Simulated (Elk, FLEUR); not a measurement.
Code comparison for SmCoSi (P4/nmm, 6 atoms in the cell)

Self-consistent single point.

```yaml
crystal:
  lattice:
    - [4.02764, 0.00000, 0.00000]
    - [0.00000, 4.02764, 0.00000]
    - [0.00000, 0.00000, 6.79635]
  atoms:
    - { symbol: Sm, position: [0.00000, 0.50000, 0.31163], spin: 5.0 }
    - { symbol: Sm, position: [0.50000, 0.00000, 0.68837], spin: 5.0 }
    - { symbol: Co, position: [0.00000, 0.00000, 0.00000], spin: 3.0 }
    - { symbol: Co, position: [0.50000, 0.50000, 0.00000], spin: 3.0 }
    - { symbol: Si, position: [0.00000, 0.50000, 0.82912] }
    - { symbol: Si, position: [0.50000, 0.00000, 0.17088] }
```
(The spins are starting values, not results.)

All programs got the same cell, k-point mesh and kind of occupations, and the same starting moments (in FLEUR's words: jspins = 2; fermiSmearingEnergy = 0.00999582 Htr; mesh (inpgen div1-3) = 5 5 3); potentials, basis and cutoffs are each program's usual ones.

```
code                                                                                 model  size of the net moment (μB/atom)           cutoff
-----  -----------------------------------------------------------------------------------  --------------------------------  ---------------
FLEUR         LDA (Perdew-Zunger), all-electron FLAPW (FLEUR), scalar-relativistic valence                              1.94  Kmax 4.1 1/bohr
Elk    LDA (PW92), all-electron FP-LAPW, Elk's shipped species files, default APW+lo basis                              1.96         rgkmax 7
```

The spread over the programs that give each value: size of the net moment within 0.02 μB/atom.

The starting cell comes from a database of computed structures (which also holds hypothetical and non-ambient phases and stackings), without a prior relaxation at this level. On FLEUR's run: Spin-orbit coupling is off. The magnetic order is the one reached from the typed start; others were not searched systematically. With U or open f shells several self-consistent states can exist. The f electrons are in the valence without U or exact exchange, which can misplace them near the Fermi level. Spin-orbit terms, which matter for f shells, are left out. Values depend on the basis (sphere radii, cutoffs, local orbitals), which need not be converged.

Why do the programs differ, and what cannot be compared?

Differences of this kind can come from the potentials, where these differ, and from what each basis and cutoff leave unconverged. The zero of total energies and Fermi levels follows the potentials and each program's conventions, so they are not compared here. FLEUR and Elk treat all electrons, but the usual bases taken here (sphere radii, linearisation, local orbitals, empty states) were not tested for convergence, so the values are no reference for the others. Site moments depend on each program's spheres or projections; the total moment of the cell does not.

Left out of this page: unnamed code (with a known weakness of the program); Quantum ESPRESSO (stopped by limits of time or memory); GPAW (failed or unconverged).
